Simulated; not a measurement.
A structure of antipolar orthorhombic HfO2 with Y and Nb, 48 sites off equilibrium:

```
CELL_PARAMETERS angstrom
     10.21160     0.00000     0.00000
      0.00000    10.09349     0.00000
      0.00000     0.00000     5.26872
ATOMIC_POSITIONS crystal
  Y  0.37943 0.12019 0.47504
  Hf 0.87566 0.11808 0.46197
  Hf 0.12315 0.88229 0.54090
  Hf 0.62137 0.88379 0.53518
  Hf 0.37346 0.88368 0.97227
  Hf 0.87061 0.88339 0.96354
  Nb 0.12583 0.11423 0.03625
  Hf 0.62943 0.11370 0.03623
  Hf 0.12919 0.38712 0.53267
  Hf 0.62793 0.38470 0.53555
  Hf 0.37215 0.61566 0.46695
  Hf 0.87169 0.61582 0.46454
  Hf 0.12205 0.61749 0.03701
  Hf 0.62162 0.61634 0.03645
  Hf 0.37493 0.38776 0.95891
  Hf 0.87578 0.38622 0.96624
  O  0.49964 0.47850 0.26304
  O  0.99859 0.47785 0.25860
  O  0.00059 0.51690 0.74065
  O  0.50065 0.52219 0.74188
  O  0.24894 0.52885 0.76290
  O  0.75052 0.52165 0.76165
  O  0.24767 0.47982 0.23694
  O  0.74973 0.47944 0.23818
  O  0.24243 0.02004 0.76171
  O  0.75160 0.02095 0.73485
  O  0.24467 0.97439 0.25829
  O  0.75326 0.97827 0.25913
  O  0.00039 0.98339 0.23590
  O  0.50525 0.97273 0.24143
  O  0.50409 0.01202 0.77681
  O  0.99972 0.02234 0.76374
  O  0.30835 0.30730 0.62186
  O  0.81402 0.29074 0.62652
  O  0.18758 0.71037 0.37301
  O  0.68982 0.71095 0.37395
  O  0.43820 0.70930 0.12768
  O  0.93864 0.71243 0.12828
  O  0.06225 0.27862 0.87564
  O  0.55560 0.28321 0.86251
  O  0.06769 0.20860 0.37263
  O  0.57678 0.21424 0.36166
  O  0.43685 0.78815 0.62679
  O  0.93967 0.78865 0.62606
  O  0.18760 0.78698 0.87080
  O  0.69124 0.78684 0.87309
  O  0.29679 0.21289 0.10122
  O  0.81691 0.21094 0.12293
```

Method: PBE (plane waves to 420 eV, PAW). Spin–orbit coupling is left out; the runs are not spin-polarised. Its k-point mesh 2×2×4, Fermi–Dirac width 0.01 eV.

Q: What forces act on the atoms (eV/Å, in the order given), and what is the pressure?

A: 
```
atom      Fx      Fy      Fz
----  ------  ------  ------
Y1    -0.039  -0.092   0.063
Hf2    0.056  -0.098   0.056
Hf3    0.173   0.186  -0.074
Hf4    0.070   0.167  -0.011
Hf5    0.000   0.122   0.117
Hf6    0.226   0.119   0.014
Nb7    0.067   0.220   0.056
Hf8   -0.197  -0.107  -0.070
Hf9   -0.113  -0.067   0.010
Hf10  -0.204  -0.002   0.033
Hf11   0.150  -0.049  -0.020
Hf12   0.190  -0.046   0.037
Hf13   0.074  -0.009  -0.049
Hf14   0.085  -0.077   0.008
Hf15  -0.055  -0.106   0.153
Hf16   0.041  -0.066   0.008
O17   -0.033  -0.127   0.045
O18   -0.079  -0.114   0.050
O19    0.006   0.153  -0.053
O20    0.043   0.103  -0.055
O21   -0.043   0.094   0.059
O22   -0.008   0.100   0.041
O23   -0.028  -0.099  -0.066
O24   -0.068  -0.149  -0.097
O25   -0.179   0.270   0.018
O26   -0.055   0.102  -0.084
O27   -0.058   0.105  -0.030
O28    0.030  -0.152   0.098
O29    0.298   0.025  -0.227
O30   -0.012   0.034  -0.024
O31   -0.059   0.182  -0.075
O32    0.117   0.235   0.259
O33    0.139  -0.149  -0.111
O34    0.071  -0.010   0.016
O35   -0.032   0.062  -0.002
O36   -0.086  -0.025  -0.015
O37   -0.034   0.031   0.026
O38   -0.085  -0.023   0.050
O39    0.149  -0.302   0.104
O40    0.031   0.084  -0.051
O41   -0.032  -0.110  -0.291
O42   -0.109  -0.057  -0.063
O43   -0.061  -0.071   0.063
O44   -0.086  -0.029   0.001
O45   -0.007  -0.019   0.007
O46   -0.100  -0.026  -0.012
O47   -0.165  -0.219   0.076
O48    0.010   0.009   0.015
```

Pressure: 1.48 GPa.
